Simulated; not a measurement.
Response to strain in HgS

The reference is HgS (space group P3_221, No. 154; made of chains).

```
CELL_PARAMETERS angstrom
      4.46492     0.00000     0.00000
     -2.23246     3.86673     0.00000
      0.00000     0.00000     9.75823
ATOMIC_POSITIONS crystal
  Hg 0.76921 0.00000 0.66667
  Hg 0.00000 0.76921 0.33333
  Hg 0.23079 0.23079 0.00000
  S  0.44688 0.00000 0.16667
  S  0.00000 0.44688 0.83333
  S  0.55312 0.55312 0.50000
```

Cartesian axes are those of the cell as printed.

Strains are applied to the cell and any free atomic positions relax; under biaxial strain the out-of-plane vector relaxes too.

The values are results of an electronic-structure code, PBE, PAW, cutoff 420 eV, scalar-relativistic without spin-orbit coupling, not measurements.

Candidates:
(a) isotropic strain −0.56 %
(b) biaxial strain +0.64 %, plane normal [001], relaxed out of plane
(c) tensor shear ε_xy = +0.68 %
(d) biaxial strain −1.69 %, plane normal [001], relaxed out of plane

For the base:

```
Property               Value
-------------------  -------
Smallest direct gap  1.87 eV
```

Problem. Order them by smallest direct gap, lowest first.

Solution. (d) biaxial strain −1.69 %, plane normal [001], relaxed out of plane (1.77 eV), (a) isotropic strain −0.56 % (1.82 eV), (c) tensor shear ε_xy = +0.68 % (1.86 eV), (b) biaxial strain +0.64 %, plane normal [001], relaxed out of plane (1.90 eV)

With Hg present, leaving out spin-orbit coupling can change the band edges. Stability against distortions was not tested. No dispersion term is included, though the crystal is made of layers, chains or molecules, so its spacings can come out too wide.
